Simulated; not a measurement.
Input:

```
GaP
1.0
   -0.01870     2.70502     2.70502
    2.70502    -0.01870     2.70502
    2.70502     2.70502    -0.01870
Ga P
1 1
Direct
  0.99949   0.99949   0.99949
  0.25051   0.25051   0.25051
```

Level of theory: r2SCAN with spin-orbit coupling, rigid bands (plane waves, PAW). Condition of this run: uniaxial stress along [111] of 1.4 GPa (compression positive) (the target of the relaxation). Geometry: cell and atoms relaxed with PBEsol, then loaded as said.

Task: What conductivity effective mass do dilute electrons have at 300 K, taken from the conductivity averaged over directions?

Result: 0.34 mₑ.

Task: What conductivity effective mass do dilute holes have at 300 K, taken from the conductivity averaged over directions?

Result: 0.39 mₑ. Under this stress the holes are lighter along [111] than across it.

Task: And the band gap?

Result: 1.75 eV at this level; semilocal functionals usually fall short of the measured gap.

Rigid bands, one relaxation time for all states, no polarons. Geometry: cell and atoms relaxed with PBEsol.
